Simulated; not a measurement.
C under load (hexagonal diamond, lonsdaleite, not graphite; space group P6_3/mmc), PBE, rigid bands run with an electronic-structure code. Condition of this run: hydrostatic pressure of -11 GPa (compression positive) (the target of the relaxation). Band gap 3.40 eV, N_c = 1.28e19 cm⁻³ and N_v = 2.05e19 cm⁻³ at 300 K, conductivity masses along z (a = (2.52, 0.00, 0.00) Å; b = (-1.26, 2.18, 0.00) Å; c = (0.00, 0.00, 4.20) Å) of 0.281 mₑ (electrons) and 0.706 mₑ (holes). Take k_BT = 0.02585 eV.

What thermal injection velocity √(2k_BT/πm) limits a ballistic channel along the direction named?

1.01e7 cm/s for electrons and 6.40e6 cm/s for holes, a ratio of √(m_h/m_e) = 1.59, for dilute carriers.

Find the intrinsic carrier density and the intrinsic Fermi level.

n_i = √(N_c N_v) exp(−E_g/2k_BT) = 1.62e19 × exp(−65.76) = 4.5e-10 cm⁻³. The level lies (k_BT/2) ln(N_v/N_c) = 6 meV from mid-gap (positive towards the conduction band). Each 0.1 eV added to the gap lowers n_i by a factor of 6.9.

A film of it is 5 nm thick, with its normal along the direction named. Estimate the confinement energies in an infinite well.

ħ²π²/(2m t²) = 0.376 eV·nm²/(m/mₑ × t²) gives 53.5 meV for electrons and 21.3 meV for holes, so the gap would widen to about 3.47 eV. Finite barriers and nonparabolic bands lower this, and with several valleys or bands the heaviest mass along the normal sets the lowest level, not this average.

Rigid bands with the computed gap; masses take one relaxation time for all states. Spin-orbit coupling is left out. Geometry: cell and atoms relaxed with PBEsol.
